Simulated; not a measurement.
Surface energy of the (10-10) surface of wurtzite ZnS (a metastable polymorph) in its 1x1 cell (cut with top plane S + Zn, bottom plane S + Zn), outermost plane spacing 1.11 Å in the ideal cut, worked from total energies, which count from the potentials' own zero.

Calculation: PBE (plane waves to 420 eV, PAW).

Slab: 16 atoms, S8Zn8, 11.1 Å thick at the start; k 7x4x1, smearing 0.025 eV, dipole-corrected; all atoms relaxed; held to the start's symmetry, so lower structures may exist; no spin, no spin-orbit, no U.

| quantity | value |
|---|---|
| slab, S8Zn8 | -33780.6838 eV |
| bulk cell, S2Zn2, on the slab's in-plane mesh | -8445.4570 eV |
| area of one face | 24.246 Å² |

Q: What surface energy follows, as the mean over the slab's two faces?

A: the slab holds N = 4 bulk cells, so E(slab) − N·E(bulk) = 1.144 eV. Divided by 2A = 48.49 Å² this is 23.6 meV/Å², and with 1 eV/Å² = 16.02 J/m², γ = 0.38 J/m².
